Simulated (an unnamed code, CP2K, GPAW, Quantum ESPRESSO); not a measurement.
## Code comparison for CsMg₆Co (Amm2, 8 atoms in the cell)

Self-consistent single point.

```
CsMg6Co
1.0
    3.28965     0.00000     0.00000
    0.00000     3.86700     9.02201
    0.00000    -3.86700     9.02201
Cs Mg Co
1 6 1
Direct
  0.50000   0.72215   0.72215
  0.00000   0.73437   0.34987
  0.00000   0.34987   0.73437
  0.00000   0.29064   0.29064
  0.50000   0.69418   0.11242
  0.50000   0.11242   0.69418
  0.50000   0.11129   0.11129
  0.00000   0.98507   0.98507
```

All programs got the same cell, k-point mesh and kind of occupations (in the unnamed code's words: kpoints.mp_grid.grid = 5 3 3; scf.occupations.method = gaussian; scf.occupations.width = 0.01 Ry); potentials, basis and cutoffs are each program's usual ones.

```csv
code,model,pressure (GPa),largest force (eV/Å),k-points,cutoff
CP2K,"PBEsol, GPW, DZVP-MOLOPT-SR-GTH basis, GTH-PBE potentials (GTH_POTENTIALS)",-1.47,0.513,23,grid 1000 Ry
unnamed code,"PBEsol, PAW files made with PBE",-2.56,0.323,12,default
GPAW,"PBEsol, GPAW PAW datasets PBEsol (made by gpaw-setup)",-2.54,0.319,12,800 eV
Quantum ESPRESSO,"PBEsol, PseudoDojo standard norm-conserving (PBESOL) pseudopotentials",-2.54,0.317,12,100 Ry
```

Size of the force on each atom (eV/Å):

```tsv
code	Cs1	Mg2	Mg3	Mg4	Mg5	Mg6	Mg7	Co8
CP2K	0.076	0.513	0.513	0.343	0.445	0.445	0.128	0.015
unnamed code	0.026	0.188	0.188	0.038	0.318	0.318	0.323	0.043
GPAW	0.024	0.182	0.182	0.038	0.312	0.312	0.319	0.041
Quantum ESPRESSO	0.028	0.185	0.185	0.041	0.315	0.315	0.317	0.042
```

The spread over the programs that give each value: pressure within 1.09 GPa; largest force within 0.196 eV/Å.

The starting cell comes from a database of computed structures (which also holds hypothetical and non-ambient phases and stackings), without a prior relaxation at this level. Its lattice was rescaled by a random factor within 2.5 % of one. On the unnamed code's run: Spin polarisation is off. Without a gap this mesh is coarse (it stands for a supercell whose shortest vector is 16 Å).

**Question.** Why do the programs differ, and what cannot be compared?

**Answer.** Differences of this kind can come from the potentials, where these differ, and from what each basis and cutoff leave unconverged. The valence holds different numbers of electrons (CP2K 86, the unnamed code 86, GPAW 78, Quantum ESPRESSO 86). The zero of total energies and Fermi levels follows the potentials and each program's conventions, so they are not compared here. CP2K uses small atom-centred bases, whose incompleteness enters pressures, forces and empty levels differently from a plane-wave cutoff. The unnamed code's pressure is given at a fixed set of plane waves, as the other plane-wave codes print theirs. The smearing widths are practically the same in all programs, so they don't explain the differences. The programs reduce the same mesh by symmetry to different extents, which changes the work and not the result.

Left out of this page: ABINIT (with a known weakness of the program).

Keys are those of the unnamed code.
